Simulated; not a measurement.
**ZnCu: response to strain**

Start from ZnCu in the CsCl type structure (space group Pm-3m, No. 221; a = 2.908 Å; relaxed with 0.1 eV smearing). Axes: x, y, z lie along the cube axes.

Strains are applied to the cell and any free atomic positions relax.

Computed with plane-wave PAW DFT at the PBEsol level (unnamed code 420 eV), spin-orbit coupling left out.

Candidates:
(a) tensor shear ε_xy = +0.86 %
(b) tensor shear ε_xy = +1.43 %
(c) tensor shear ε_xy = +1.71 %

Notes on the quantities. energy relative to the base: free energy F.

Order them by energy relative to the base, highest first.

(c) tensor shear ε_xy = +1.71 % (+4.5 meV/atom), (b) tensor shear ε_xy = +1.43 % (+3.1 meV/atom), (a) tensor shear ε_xy = +0.86 % (+1.1 meV/atom)

Stability against distortions was not tested. All final runs are without spin polarisation.
